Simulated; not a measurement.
The parent structure is C in the diamond structure (space group Fd-3m, No. 227; a = 3.5716 Å). Axes: x, y, z lie along the cube axes.

Calculations: PBE, no SOC, earlier PAW set.

Before the change:

```
Property   Result
--------  -------
Band gap  4.13 eV
```

Now apply this change: uniaxial strain ε_xx = +1.50 %, all other strain components held at zero; the atoms relax in the strained cell.

**Question.** Predict the new band gap.

**Answer.** The band gap decreases by 0.22 eV to 3.91 eV.

Stability against distortions was not tested.
